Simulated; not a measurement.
Base system: CdS in the zinc blende structure (space group F-43m, No. 216; a = 5.824 Å).

Levels (PAW): PBEsol (420 eV, no spin-orbit coupling); r2SCAN (500 eV, scalar-relativistic without spin-orbit coupling); HSE06 (420 eV, without spin-orbit coupling).

Levels that relaxed their own cell: PBEsol.

| level | band gap | lattice parameter a |
|---|---|---|
| PBEsol | 1.01 eV | 5.824 Å |
| r2SCAN | 1.61 eV | – |
| HSE06 | 2.17 eV | – |

Measured: band gap 2.48 eV (0 K or low temperature; as listed in arXiv:1206.3780); lattice parameter a 5.832 Å (room temperature; as listed in arXiv:1206.3780).

Computed minus measured — band gap: PBEsol -1.47 eV, r2SCAN -0.87 eV, HSE06 -0.31 eV (closest: HSE06); lattice parameter a: PBEsol -0.1 %. Measured values not marked as corrected hold thermal and zero-point effects that the static-lattice runs lack. A measured gap can be an optical one, lowered by exciton binding. Levels without spin-orbit coupling miss its lowering of the gap, often about a third of the valence-band splitting.

Single points use the geometry relaxed with PBEsol. No phonon test of stability was made.
